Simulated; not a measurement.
**A computed series for FeNi3: magnetic orders**

Base system: FeNi$_{3}$ in the Cu3Au type structure (space group Pm-3m, No. 221; a = 3.544 Å; ferromagnetic).

Each start is relaxed in cell and atoms, and its order may change on the way; arrows give the starting signs on the magnetic atoms.

The values are results of PBE, spin-orbit coupling left out, not measurements.

Notes on the quantities. energy relative to the base: σ→0; given to 0.01 eV.

| change | lattice parameter a | energy relative to the base |
|---|---|---|
| base | 3.544 Å | 0.00 eV/atom |
| ↑↑↓↓↑↓↓↓ start, q = (0, 0, 1/2), 8 atoms | 3.544 Å | 0.00 eV/atom |
| ↑↓↑↓↑↓↑↑ start, q = (0, 0, 1/2), 8 atoms | 3.544 Å | 0.00 eV/atom |
| non-magnetic | 3.498 Å | +0.26 eV/atom |
| ↑↓↑↓↓↑↑↑ start, q = (0, 0, 1/2), 8 atoms | 3.544 Å | 0.00 eV/atom |
| ↑↑↑↑↑↓↓↓ start, q = (0, 1/2, 1/2), 8 atoms | 3.544 Å | 0.00 eV/atom |

Other magnetic orders, which the real material may have, were not ruled out. Stability against distortions was not tested. All four antiparallel starts ended in the ferromagnetic state of the base, so their 0.00 eV/atom is not the energy of an antiparallel order. Seeded moments were not kept for ↑↑↓↓↑↓↓↓ start, q = (0, 0, 1/2), 8 atoms, ↑↓↑↓↑↓↑↑ start, q = (0, 0, 1/2), 8 atoms, ↑↓↑↓↓↑↑↑ start, q = (0, 0, 1/2), 8 atoms and ↑↑↑↑↑↓↓↓ start, q = (0, 1/2, 1/2), 8 atoms. Spin-polarised in the final run: ↑↑↓↓↑↓↓↓ start, q = (0, 0, 1/2), 8 atoms, base, ↑↓↑↓↑↓↑↑ start, q = (0, 0, 1/2), 8 atoms, ↑↓↑↓↓↑↑↑ start, q = (0, 0, 1/2), 8 atoms and ↑↑↑↑↑↓↓↓ start, q = (0, 1/2, 1/2), 8 atoms; the other runs are not.
